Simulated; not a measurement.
# Rb2InAgCl6 (space group Fm-3m, No. 225; a cell from a computed database, its experimental status unchecked)

```
CELL_PARAMETERS angstrom
      0.00000     5.27855     5.27855
      5.27855     0.00000     5.27855
      5.27855     5.27855     0.00000
ATOMIC_POSITIONS crystal
  Rb 0.75000 0.75000 0.75000
  Rb 0.25000 0.25000 0.25000
  In 0.00000 0.00000 0.00000
  Ag 0.50000 0.50000 0.50000
  Cl 0.75780 0.24220 0.24220
  Cl 0.24220 0.75780 0.75780
  Cl 0.24220 0.75780 0.24220
  Cl 0.75780 0.24220 0.75780
  Cl 0.24220 0.24220 0.75780
  Cl 0.75780 0.75780 0.24220
```

Calculations: PBE, no spin-orbit coupling. k-mesh 6×6×6 (Γ-centred); smearing 0.05 eV (Fermi–Dirac).

```yaml
volume_per_atom: 29.42 Å³
density: 3.42 g/cm³
band_gap: 0.98 eV, direct at Γ
electron_mass: 0.27 mₑ
Lowest conduction-band minima above the VBM: Γ 0.98 eV
total_energy: -2621.366 eV/atom (σ→0; compares only within this code and set-up)
```

Effective masses come from finite differences of ±0.01 Å⁻¹. Stability against distortions was not tested.
